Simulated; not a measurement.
The reference is TiB2 (space group P6/mmm, No. 191; a = 3.0324 Å, c = 3.2238 Å; relaxed with 0.1 eV smearing). Axes: x lies along a and z along c of the hexagonal cell.

Level of theory: PBE, no spin-orbit coupling.

It is then changed as follows: the cell is stretched by 3.00 % along x with no lateral relaxation; the atoms relax in the strained cell.

**Question.** Predict the new stress and energy relative to the base.

**Answer.** The stress (xx, yy, zz, yz, xz, xy; compression positive) amounts to (-17.9, -1.7, -2.7, 0.0, 0.0, 0.0) GPa; the energy rises by 15 meV/atom.

No phonon test of stability was made. The final runs are not spin-polarised.
